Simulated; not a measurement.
SiC, response to strain

Base system: SiC in the zinc blende structure (space group F-43m, No. 216).

```
CELL_PARAMETERS angstrom
      0.00000     2.17816     2.17816
      2.17816     0.00000     2.17816
      2.17816     2.17816     0.00000
ATOMIC_POSITIONS crystal
  C  0.25000 0.25000 0.25000
  Si 0.00000 0.00000 0.00000
```

Strains are applied to the cell and any free atomic positions relax.

The values are results of r2SCAN, spin-orbit coupling left out, not measurements.

```csv
isotropic strain (%),pressure (GPa)
-5.19,49.3
-0.29,2.0
0,0.0
0.55,-3.6
0.57,-3.7
0.62,-4.1
```

Problem. Fit P = P₀ − Bδ + Cδ² with δ = (1 + ε)³ − 1 to the rows shown.

Solution. Least squares on the printed values gives P₀ = 0.0 GPa, B = 229 GPa, C = 712 GPa (largest residual 0.1 GPa).

No phonon test of stability was made.
